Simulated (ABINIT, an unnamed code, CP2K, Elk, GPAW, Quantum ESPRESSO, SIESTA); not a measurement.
**Te (P3_121, 3 atoms in the cell) computed with different codes at matched settings**

Self-consistent single point.

```xyz
3
Lattice="2.2572 -3.9096 0.0000 2.2572 3.9096 0.0000 0.0000 0.0000 6.0023" Properties=species:S:1:pos:R:3 pbc="T T T"
Te     0.5936     1.0282     4.0016
Te     3.3271     0.0000     0.0000
Te     0.5936    -1.0282     2.0008
```

Shared settings, as the unnamed code writes them: kpoints.mp_grid.grid = 5 5 3; scf.occupations.method = fermi_dirac; scf.occupations.width = 0.05 eV. Potentials and cutoffs stand in the table.

| code | model | pressure (GPa) | largest force (eV/Å) | gap on the mesh (eV) | cutoff |
|---|---|---|---|---|---|
| CP2K | PBEsol, GPW, DZVP-MOLOPT-SR-GTH basis, GTH-PBE potentials (GTH_POTENTIALS) | -0.18 | 0.413 | 0.953 | grid 400 Ry |
| unnamed code | PBEsol, default PAW files made with PBE | -2.04 | 0.064 | 0.975 | default |
| Quantum ESPRESSO | PBEsol, SSSP 1.1.2 efficiency (PBE) pseudopotentials | -1.89 | 0.174 | 0.963 | 40 Ry |
| GPAW | PBEsol, GPAW PAW datasets PBEsol (made by gpaw-setup) | -2.35 | 0.025 | 0.968 | 600 eV |
| Elk | PBEsol, all-electron FP-LAPW, Elk's shipped species files, APW+lo basis with extra local orbitals | – | – | 0.976 | rgkmax 8 |
| ABINIT | PBEsol, PAW (JTH v2.0 PBE PAW, files made for PBE) | -1.92 | 0.146 | 0.967 | 40 Ry |
| SIESTA | GGA PBEsol, numerical atomic orbitals DZP, PseudoDojo PBEsol standard norm-conserving potentials (rewritten from UPF to PSML) | -1.30 | 0.725 | 0.955 | grid 300 Ry |

A dash marks a value that a program does not give, or that is left out as unsure.

Gaps are read on the mesh. This Γ-centred mesh has no points near the zone corner H, where trigonal Te has its band edges, so all these gaps are far larger than the true gap at this level. Their agreement shows only that the codes give similar bands at the same k-points.

On the unnamed code's run: spin-orbit coupling is off.

The spread over the programs that give each value: pressure within 2.17 GPa; largest force within 0.700 eV/Å; gap on the mesh within 0.023 eV.

CP2K and SIESTA use small atom-centred bases, whose incompleteness enters pressures, forces and empty levels differently from a plane-wave cutoff. Elk treats all electrons, but the usual bases taken here (sphere radii, linearisation, local orbitals, empty states) were not tested for convergence, so the values are no reference for the others. The unnamed code's pressure is given at a fixed set of plane waves, as the other plane-wave codes print theirs. In the pressure, CP2K (by 1.81) lies more than 1 GPa from the median of the plane-wave programs. In the force vectors, CP2K (by 0.308), GPAW (by 0.080) and SIESTA (by 0.620) lie more than 0.08 eV/Å from the median of the plane-wave programs.

The starting cell has typed, rounded lattice constants, without a prior relaxation at this level. Its lattice was rescaled by a random factor within 2.5 % of one.

Keys are those of the unnamed code.
